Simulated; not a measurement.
## A computed series for KBr: response to strain

The parent structure is KBr in the rock salt structure (space group Fm-3m, No. 225).

```yaml
crystal:
  lattice:
    - [0.00000, 3.35273, 3.35273]
    - [3.35273, 0.00000, 3.35273]
    - [3.35273, 3.35273, 0.00000]
  atoms:
    - { symbol: K, position: [0.00000, 0.00000, 0.00000] }
    - { symbol: Br, position: [0.50000, 0.50000, 0.50000] }
```

Cartesian axes are those of the cell as printed.

Strains are applied to the cell and any free atomic positions relax.

Calculations: PBE (plane waves to 420 eV, PAW, no SOC).

Notes on the quantities. energy relative to the base: free energy F.

```tsv
uniaxial strain ε_zz (%)	energy relative to the base (meV/atom)
-3	3.7
-2.5	2.5
-2	1.6
-1.5	0.9
-1	0.4
-0.5	?
0	0.0
```

Fit ΔE = Aε² + Bε³ (ε in %) to the rows shown and predict the withheld row.

Least squares on the printed values gives A = 0.378 and B = -0.011 meV/atom (largest residual 0.0 meV/atom); this predicts 0.1 meV/atom, and the run gives 0.1 meV/atom, in agreement.

Whether these cells are dynamically stable was not tested.

The program is an electronic-structure code.
